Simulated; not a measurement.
## YN: stress against strain

YN (rock salt, Fm-3m, 14.315 Å³/atom at rest) under an equal strain ε in the (001) plane with the normal axis free, as in a coherent film. PBEsol in a plane-wave DFT program (PAW, default set), 420 eV, 12×12×12 Γ-centred mesh, Fermi-Dirac smearing 0.05 eV; ions are relaxed within the symmetry of each cell. Stress is positive for a compressed cell.

Here s stands for strain and y for stress xx.

```
strain (%)  stress xx (GPa)
----------  ---------------
-3.00                     ?
-1.50                  6.47
-1.00                  4.17
-0.50                  2.02
0.00                   0.00
0.50                  -1.89
1.00                  -3.66
1.50                  -5.32
```

Fit y of the 7 rows that show it with a straight line. Means: s 0, y 0.256. About the means, the sum of products is -27.470 and the sum of squares of s is 7.0000; the slope is their ratio. Least squares gives y = 0.256 - 3.9243·s. Residuals (row less fit): 0.328, -0.010, -0.198, -0.256, -0.184, 0.008, 0.310; standard error 0.262 (degrees of freedom: 5). The slope gives the biaxial elastic modulus of this plane = 392 ± 10 GPa.

Question: Predict the withheld y at s = -3.00 from the fit, and compare with the calculation.

Answer: y = 0.256 - 3.9243 × (-3.0) = 12.029 GPa. The calculation gives 14.28 GPa, 2.251 GPa above the prediction (11.5 % of the range of y in the table). The row lies outside the fitted rows, so this is an extrapolation. From the scatter of the fitted rows alone, a prediction at this place has a standard error of 0.408 GPa, so the miss is 5.5 times that.

One order more, fitted to all 13 runs of the series, follows each within 0.08, so the miss is the next term of a smooth law. This level leaves no gap over 0.05 eV at strain -3.00, -1.50, -1.00, -0.50, 1.00, 1.50, where the mesh may be coarse. Rows are the converged runs of the series near zero and its far end; series whose fitted rows scatter by over a few per cent of the range, as at a crossing or softening among them, aren't shown in this form. Most that stay on the fit to the last digits aren't either.
